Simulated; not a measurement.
Start from Au in the fcc (Cu type) structure (space group Fm-3m, No. 225; relaxed with 0.1 eV smearing).

```xyz
1
Lattice="0.0000 2.0623 2.0623 2.0623 0.0000 2.0623 2.0623 2.0623 0.0000" Properties=species:S:1:pos:R:3 pbc="T T T"
Au     0.0000     0.0000     0.0000
```

Cartesian axes are those of the cell as printed.

All numbers come from r2SCAN, spin-orbit coupling left out.

Strains are applied to the cell and any free atomic positions relax.

One change was made to it. Results:

| quantity | base | after |
|---|---|---|
| energy relative to the base (free energy F) | 0 meV/atom | +2.0 meV/atom |
| shortest interatomic distance | 2.916 Å | 2.858 Å |

### Question
Which of these changes matches the shifts?
A) tensor shear ε_xy = +0.86 %
B) tensor shear ε_xy = +2.00 %
C) tensor shear ε_xy = +1.43 %
D) tensor shear ε_xy = +0.57 %

### Answer
B, tensor shear ε_xy = +2.00 %. For comparison, the shortest interatomic distance in the other runs: tensor shear ε_xy = +0.57 % gives 2.900 Å; tensor shear ε_xy = +1.43 % gives 2.875 Å; tensor shear ε_xy = +0.86 % gives 2.891 Å.

No phonon test of stability was made.
